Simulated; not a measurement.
Structure of amorphous alumina (Al24O36) (periodic cell): The frame is taken from the quench, at a set temperature of 300 K (mean kinetic temperature of the stretch 358 K), run with the CHGNet potential and a short-range wall. O atoms were pushed apart under 1.9 Å during the dynamics, to hinder bonds among them. The volume is set by the preparation, not predicted. It is a model cell: composition and starting density were chosen by hand, and all elements were melted together. The stretch lasted under a few ps.

```yaml
crystal:
  lattice:
    - [8.80724, 0.00000, 0.00000]
    - [0.00000, 8.80724, 0.00000]
    - [0.00000, 0.00000, 8.80724]
  atoms:
    - { symbol: Al, position: [0.92372, 0.83727, 0.35525] }
    - { symbol: Al, position: [0.31766, 0.57650, 0.21789] }
    - { symbol: Al, position: [0.61876, 0.39526, 0.07939] }
    - { symbol: Al, position: [0.27426, 0.84288, 0.38088] }
    - { symbol: Al, position: [0.12388, 0.13496, 0.29310] }
    - { symbol: Al, position: [0.26752, 0.79691, 0.98064] }
    - { symbol: Al, position: [0.86215, 0.28080, 0.48920] }
    - { symbol: Al, position: [0.79404, 0.06946, 0.74968] }
    - { symbol: Al, position: [0.56890, 0.70399, 0.90780] }
    - { symbol: Al, position: [0.00322, 0.53797, 0.55202] }
    - { symbol: Al, position: [0.61369, 0.81200, 0.27872] }
    - { symbol: Al, position: [0.26567, 0.30576, 0.53588] }
    - { symbol: Al, position: [0.84423, 0.42796, 0.82378] }
    - { symbol: Al, position: [0.75009, 0.16927, 0.21672] }
    - { symbol: Al, position: [0.24449, 0.44860, 0.85095] }
    - { symbol: Al, position: [0.11115, 0.16172, 0.93045] }
    - { symbol: Al, position: [0.75129, 0.76307, 0.66642] }
    - { symbol: Al, position: [0.35931, 0.24008, 0.12840] }
    - { symbol: Al, position: [0.93920, 0.52098, 0.21754] }
    - { symbol: Al, position: [0.39708, 0.00213, 0.73831] }
    - { symbol: Al, position: [0.55018, 0.07690, 0.49916] }
    - { symbol: Al, position: [0.89225, 0.87216, 0.01892] }
    - { symbol: Al, position: [0.38374, 0.65684, 0.61289] }
    - { symbol: Al, position: [0.08692, 0.88497, 0.70093] }
    - { symbol: O, position: [0.19243, 0.10183, 0.11381] }
    - { symbol: O, position: [0.47096, 0.94009, 0.36924] }
    - { symbol: O, position: [0.38056, 0.64669, 0.41216] }
    - { symbol: O, position: [0.30933, 0.46844, 0.65965] }
    - { symbol: O, position: [0.80981, 0.25923, 0.69293] }
    - { symbol: O, position: [0.41019, 0.16819, 0.60148] }
    - { symbol: O, position: [0.80140, 0.36160, 0.14332] }
    - { symbol: O, position: [0.42365, 0.89763, 0.91481] }
    - { symbol: O, position: [0.86617, 0.58717, 0.71186] }
    - { symbol: O, position: [0.85576, 0.48101, 0.42200] }
    - { symbol: O, position: [0.79822, 0.96020, 0.20089] }
    - { symbol: O, position: [0.30894, 0.84698, 0.61564] }
    - { symbol: O, position: [0.13101, 0.50614, 0.21030] }
    - { symbol: O, position: [0.68912, 0.18255, 0.41753] }
    - { symbol: O, position: [0.89438, 0.93376, 0.63883] }
    - { symbol: O, position: [0.08085, 0.81183, 0.89998] }
    - { symbol: O, position: [0.07437, 0.34806, 0.54914] }
    - { symbol: O, position: [0.74890, 0.82681, 0.88402] }
    - { symbol: O, position: [0.26312, 0.77131, 0.17551] }
    - { symbol: O, position: [0.61364, 0.99870, 0.68022] }
    - { symbol: O, position: [0.60171, 0.69894, 0.11886] }
    - { symbol: O, position: [0.56504, 0.19391, 0.11633] }
    - { symbol: O, position: [0.91421, 0.07461, 0.93783] }
    - { symbol: O, position: [0.94170, 0.18024, 0.32074] }
    - { symbol: O, position: [0.17796, 0.06512, 0.75866] }
    - { symbol: O, position: [0.28225, 0.23760, 0.34892] }
    - { symbol: O, position: [0.66576, 0.47297, 0.90456] }
    - { symbol: O, position: [0.30466, 0.27407, 0.93610] }
    - { symbol: O, position: [0.10531, 0.94475, 0.38551] }
    - { symbol: O, position: [0.56724, 0.67904, 0.69995] }
    - { symbol: O, position: [0.74725, 0.79200, 0.45115] }
    - { symbol: O, position: [0.08375, 0.71703, 0.54526] }
    - { symbol: O, position: [0.33471, 0.61953, 0.90656] }
    - { symbol: O, position: [0.04504, 0.39403, 0.88422] }
    - { symbol: O, position: [0.43456, 0.43976, 0.14922] }
    - { symbol: O, position: [0.92659, 0.72208, 0.18283] }
```

Calculation: PBE, scalar-relativistic without spin-orbit coupling (plane waves to 420 eV, PAW). Sampling: the zone centre alone; Fermi-Dirac width 0.02 eV; no spin polarisation.

Task: What static pressure (without the ions' kinetic part) does the frame have on this sampling and cutoff?

Result: -3.24 GPa

Task: Give the DFT forces beside those of the CHGNet potential, and the mean absolute difference of the components.

Result: 
```json
[
 {"atom": "Al1", "Fx": "-0.03", "Fy": "0.92", "Fz": "0.16", "Fx CHGNet": "0.17", "Fy CHGNet": "0.78", "Fz CHGNet": "0.09"},
 {"atom": "Al2", "Fx": "-1.18", "Fy": "1.17", "Fz": "1.22", "Fx CHGNet": "-1.27", "Fy CHGNet": "1.03", "Fz CHGNet": "1.14"},
 {"atom": "Al3", "Fx": "-1.22", "Fy": "0.72", "Fz": "-0.48", "Fx CHGNet": "-1.31", "Fy CHGNet": "0.60", "Fz CHGNet": "-0.52"},
 {"atom": "Al4", "Fx": "2.06", "Fy": "-1.65", "Fz": "0.38", "Fx CHGNet": "1.76", "Fy CHGNet": "-1.44", "Fz CHGNet": "0.39"},
 {"atom": "Al5", "Fx": "-0.54", "Fy": "-1.49", "Fz": "0.77", "Fx CHGNet": "-0.47", "Fy CHGNet": "-1.55", "Fz CHGNet": "0.68"},
 {"atom": "Al6", "Fx": "-1.03", "Fy": "-0.24", "Fz": "-0.02", "Fx CHGNet": "-0.92", "Fy CHGNet": "-0.24", "Fz CHGNet": "-0.02"},
 {"atom": "Al7", "Fx": "0.38", "Fy": "0.17", "Fz": "-0.80", "Fx CHGNet": "0.27", "Fy CHGNet": "0.09", "Fz CHGNet": "-0.66"},
 {"atom": "Al8", "Fx": "0.30", "Fy": "-1.18", "Fz": "1.68", "Fx CHGNet": "0.38", "Fy CHGNet": "-1.09", "Fz CHGNet": "1.52"},
 {"atom": "Al9", "Fx": "0.31", "Fy": "0.35", "Fz": "1.18", "Fx CHGNet": "0.41", "Fy CHGNet": "0.21", "Fz CHGNet": "0.84"},
 {"atom": "Al10", "Fx": "-1.19", "Fy": "0.74", "Fz": "0.97", "Fx CHGNet": "-1.17", "Fy CHGNet": "0.81", "Fz CHGNet": "0.97"},
 {"atom": "Al11", "Fx": "0.97", "Fy": "0.75", "Fz": "0.67", "Fx CHGNet": "0.86", "Fy CHGNet": "0.81", "Fz CHGNet": "0.77"},
 {"atom": "Al12", "Fx": "1.63", "Fy": "-0.48", "Fz": "1.17", "Fx CHGNet": "1.60", "Fy CHGNet": "-0.41", "Fz CHGNet": "1.03"},
 {"atom": "Al13", "Fx": "0.34", "Fy": "-0.67", "Fz": "-0.22", "Fx CHGNet": "0.35", "Fy CHGNet": "-0.75", "Fz CHGNet": "-0.11"},
 {"atom": "Al14", "Fx": "0.90", "Fy": "-1.27", "Fz": "0.50", "Fx CHGNet": "0.75", "Fy CHGNet": "-1.22", "Fz CHGNet": "0.45"},
 {"atom": "Al15", "Fx": "-0.16", "Fy": "-0.49", "Fz": "0.98", "Fx CHGNet": "-0.13", "Fy CHGNet": "-0.38", "Fz CHGNet": "0.84"},
 {"atom": "Al16", "Fx": "0.12", "Fy": "0.75", "Fz": "-0.94", "Fx CHGNet": "0.10", "Fy CHGNet": "0.55", "Fz CHGNet": "-0.69"},
 {"atom": "Al17", "Fx": "0.41", "Fy": "0.34", "Fz": "-0.10", "Fx CHGNet": "0.50", "Fy CHGNet": "0.35", "Fz CHGNet": "0.12"},
 {"atom": "Al18", "Fx": "0.76", "Fy": "0.11", "Fz": "0.46", "Fx CHGNet": "0.69", "Fy CHGNet": "0.00", "Fz CHGNet": "0.41"},
 {"atom": "Al19", "Fx": "-1.23", "Fy": "-1.19", "Fz": "0.73", "Fx CHGNet": "-1.08", "Fy CHGNet": "-0.98", "Fz CHGNet": "0.61"},
 {"atom": "Al20", "Fx": "-0.70", "Fy": "0.32", "Fz": "0.32", "Fx CHGNet": "-0.62", "Fy CHGNet": "0.20", "Fz CHGNet": "0.18"},
 {"atom": "Al21", "Fx": "0.04", "Fy": "-0.43", "Fz": "-0.18", "Fx CHGNet": "-0.04", "Fy CHGNet": "-0.59", "Fz CHGNet": "-0.07"},
 {"atom": "Al22", "Fx": "-0.02", "Fy": "-0.21", "Fz": "0.00", "Fx CHGNet": "0.00", "Fy CHGNet": "-0.15", "Fz CHGNet": "-0.01"},
 {"atom": "Al23", "Fx": "0.84", "Fy": "-0.77", "Fz": "0.40", "Fx CHGNet": "0.71", "Fy CHGNet": "-0.59", "Fz CHGNet": "0.31"},
 {"atom": "Al24", "Fx": "0.40", "Fy": "-0.62", "Fz": "-0.70", "Fx CHGNet": "0.22", "Fy CHGNet": "-0.59", "Fz CHGNet": "-0.62"},
 {"atom": "O25", "Fx": "-0.11", "Fy": "-0.03", "Fz": "-0.95", "Fx CHGNet": "0.00", "Fy CHGNet": "0.02", "Fz CHGNet": "-0.92"},
 {"atom": "O26", "Fx": "0.20", "Fy": "-0.46", "Fz": "-0.79", "Fx CHGNet": "0.28", "Fy CHGNet": "-0.43", "Fz CHGNet": "-0.77"},
 {"atom": "O27", "Fx": "-0.45", "Fy": "0.16", "Fz": "-1.49", "Fx CHGNet": "-0.26", "Fy CHGNet": "0.17", "Fz CHGNet": "-1.50"},
 {"atom": "O28", "Fx": "0.07", "Fy": "0.04", "Fz": "-0.71", "Fx CHGNet": "0.08", "Fy CHGNet": "-0.05", "Fz CHGNet": "-0.73"},
 {"atom": "O29", "Fx": "0.42", "Fy": "0.89", "Fz": "-0.11", "Fx CHGNet": "0.39", "Fy CHGNet": "1.04", "Fz CHGNet": "-0.26"},
 {"atom": "O30", "Fx": "-1.48", "Fy": "0.49", "Fz": "0.60", "Fx CHGNet": "-1.38", "Fy CHGNet": "0.52", "Fz CHGNet": "0.65"},
 {"atom": "O31", "Fx": "1.27", "Fy": "1.09", "Fz": "0.65", "Fx CHGNet": "1.37", "Fy CHGNet": "1.01", "Fz CHGNet": "0.78"},
 {"atom": "O32", "Fx": "0.43", "Fy": "0.41", "Fz": "-0.91", "Fx CHGNet": "0.40", "Fy CHGNet": "0.32", "Fz CHGNet": "-0.83"},
 {"atom": "O33", "Fx": "1.01", "Fy": "0.60", "Fz": "-1.74", "Fx CHGNet": "0.86", "Fy CHGNet": "0.58", "Fz CHGNet": "-1.61"},
 {"atom": "O34", "Fx": "0.94", "Fy": "0.08", "Fz": "-1.25", "Fx CHGNet": "0.86", "Fy CHGNet": "-0.11", "Fz CHGNet": "-1.12"},
 {"atom": "O35", "Fx": "-0.97", "Fy": "-0.19", "Fz": "0.14", "Fx CHGNet": "-0.97", "Fy CHGNet": "-0.22", "Fz CHGNet": "0.17"},
 {"atom": "O36", "Fx": "0.08", "Fy": "1.06", "Fz": "0.73", "Fx CHGNet": "0.21", "Fy CHGNet": "1.01", "Fz CHGNet": "0.79"},
 {"atom": "O37", "Fx": "0.73", "Fy": "-1.28", "Fz": "0.38", "Fx CHGNet": "0.68", "Fy CHGNet": "-1.35", "Fz CHGNet": "0.34"},
 {"atom": "O38", "Fx": "0.28", "Fy": "0.92", "Fz": "-0.54", "Fx CHGNet": "0.39", "Fy CHGNet": "0.92", "Fz CHGNet": "-0.49"},
 {"atom": "O39", "Fx": "1.21", "Fy": "-0.11", "Fz": "0.78", "Fx CHGNet": "1.14", "Fy CHGNet": "-0.13", "Fz CHGNet": "0.84"},
 {"atom": "O40", "Fx": "-0.44", "Fy": "0.44", "Fz": "0.15", "Fx CHGNet": "-0.44", "Fy CHGNet": "0.38", "Fz CHGNet": "0.07"},
 {"atom": "O41", "Fx": "-1.32", "Fy": "-0.37", "Fz": "0.17", "Fx CHGNet": "-1.18", "Fy CHGNet": "-0.26", "Fz CHGNet": "0.14"},
 {"atom": "O42", "Fx": "-0.46", "Fy": "-0.97", "Fz": "-0.71", "Fx CHGNet": "-0.34", "Fy CHGNet": "-0.85", "Fz CHGNet": "-0.63"},
 {"atom": "O43", "Fx": "0.78", "Fy": "0.32", "Fz": "1.37", "Fx CHGNet": "0.95", "Fy CHGNet": "0.22", "Fz CHGNet": "1.16"},
 {"atom": "O44", "Fx": "-0.62", "Fy": "0.04", "Fz": "-0.10", "Fx CHGNet": "-0.76", "Fy CHGNet": "0.10", "Fz CHGNet": "-0.23"},
 {"atom": "O45", "Fx": "-0.95", "Fy": "-0.26", "Fz": "0.00", "Fx CHGNet": "-1.06", "Fy CHGNet": "-0.28", "Fz CHGNet": "0.04"},
 {"atom": "O46", "Fx": "0.38", "Fy": "0.06", "Fz": "0.13", "Fx CHGNet": "0.22", "Fy CHGNet": "0.15", "Fz CHGNet": "0.19"},
 {"atom": "O47", "Fx": "-0.05", "Fy": "0.36", "Fz": "-0.55", "Fx CHGNet": "0.00", "Fy CHGNet": "0.32", "Fz CHGNet": "-0.57"},
 {"atom": "O48", "Fx": "-0.93", "Fy": "1.34", "Fz": "0.67", "Fx CHGNet": "-0.87", "Fy CHGNet": "1.34", "Fz CHGNet": "0.68"},
 {"atom": "O49", "Fx": "0.17", "Fy": "-0.42", "Fz": "0.27", "Fx CHGNet": "0.20", "Fy CHGNet": "-0.36", "Fz CHGNet": "0.15"},
 {"atom": "O50", "Fx": "0.73", "Fy": "0.41", "Fz": "-1.07", "Fx CHGNet": "0.65", "Fy CHGNet": "0.54", "Fz CHGNet": "-1.08"},
 {"atom": "O51", "Fx": "-0.32", "Fy": "0.48", "Fz": "0.19", "Fx CHGNet": "-0.39", "Fy CHGNet": "0.41", "Fz CHGNet": "0.18"},
 {"atom": "O52", "Fx": "-0.40", "Fy": "0.56", "Fz": "-0.79", "Fx CHGNet": "-0.48", "Fy CHGNet": "0.64", "Fz CHGNet": "-0.71"},
 {"atom": "O53", "Fx": "-0.52", "Fy": "1.26", "Fz": "-0.96", "Fx CHGNet": "-0.64", "Fy CHGNet": "1.25", "Fz CHGNet": "-0.94"},
 {"atom": "O54", "Fx": "-0.69", "Fy": "0.27", "Fz": "-0.09", "Fx CHGNet": "-0.65", "Fy CHGNet": "0.33", "Fz CHGNet": "-0.03"},
 {"atom": "O55", "Fx": "-0.68", "Fy": "-0.50", "Fz": "-1.34", "Fx CHGNet": "-0.72", "Fy CHGNet": "-0.56", "Fz CHGNet": "-1.22"},
 {"atom": "O56", "Fx": "-0.65", "Fy": "-0.21", "Fz": "-0.69", "Fx CHGNet": "-0.64", "Fy CHGNet": "-0.46", "Fz CHGNet": "-0.55"},
 {"atom": "O57", "Fx": "0.37", "Fy": "0.08", "Fz": "0.28", "Fx CHGNet": "0.38", "Fy CHGNet": "0.00", "Fz CHGNet": "0.26"},
 {"atom": "O58", "Fx": "-0.51", "Fy": "-0.88", "Fz": "-0.07", "Fx CHGNet": "-0.41", "Fy CHGNet": "-0.81", "Fz CHGNet": "-0.15"},
 {"atom": "O59", "Fx": "0.44", "Fy": "-1.01", "Fz": "0.27", "Fx CHGNet": "0.52", "Fy CHGNet": "-0.75", "Fz CHGNet": "0.31"},
 {"atom": "O60", "Fx": "-0.10", "Fy": "-0.32", "Fz": "-0.03", "Fx CHGNet": "-0.13", "Fy CHGNet": "-0.09", "Fz CHGNet": "-0.06"}
]
```
(forces in eV/Å)
Mean absolute difference 0.086 eV/Å against an r.m.s. DFT component of 0.75 eV/Å.
